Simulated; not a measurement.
Carrier properties of HgI2 under load (space group P4_2/nmc)

Consider the following.

```
CELL_PARAMETERS angstrom
      3.92235     0.00000     0.00000
      0.00000     3.92235     0.00000
      0.00000     0.00000    11.31615
ATOMIC_POSITIONS crystal
  Hg 0.00000 0.00000 0.50000
  Hg 0.50000 0.50000 0.00000
  I  0.50000 0.00000 0.16140
  I  0.50000 0.00000 0.66140
  I  0.00000 0.50000 0.33860
  I  0.00000 0.50000 0.83860
```

Calculation: PBEsol+D3BJ with spin-orbit coupling, rigid bands (plane waves, PAW). Condition of this run: hydrostatic pressure 10 GPa (the target of the relaxation). Cell: cell and atoms relaxed with PBEsol+d3bj, then loaded as said.

```yaml
band_gap: 0.48 eV
electron conductivity mass (300 K, dilute): 0.087 (x), 0.087 (y), 0.30 (z) mₑ
hole conductivity mass (300 K, dilute): 0.129 (x), 0.129 (y), 0.43 (z) mₑ
effective density of states N_c (300 K): 1.1e18 cm⁻³
effective density of states N_v (300 K): 1.7e18 cm⁻³
density_of_states_mass_electrons: 0.121 mₑ
density_of_states_mass_holes: 0.167 mₑ
Seebeck coefficient, n-type 1e19 cm⁻³, 300 K: -82 μV/K
best n-type power factor at 300 K for τ = 10 fs (best axis; densities from 1e16 to 1e21 cm⁻³ tried, whether or not they can be reached): 17.2 μW/(cm·K²) at 3e20 cm⁻³
Seebeck coefficient, p-type 1e19 cm⁻³, 300 K: 109 μV/K
best p-type power factor at 300 K for τ = 10 fs (best axis; densities from 1e16 to 1e21 cm⁻³ tried, whether or not they can be reached): 2.5 μW/(cm·K²) at 3e20 cm⁻³
```

Rigid bands; masses and Seebeck coefficients take one relaxation time τ for all states and one kind of carrier; polarons and phonon drag are left out. Geometry: cell and atoms relaxed with PBEsol+D3(BJ).

Formula and space group known from diffraction (Crystallography Open Database), not checked to be the room-temperature form: HgI2 under load (space group P4_2/nmc). PBEsol with a dispersion correction tends to overbind, so the cell can be several per cent short, in bad cases over ten, which usually narrows a gap: HgI2 under load (space group P4_2/nmc).
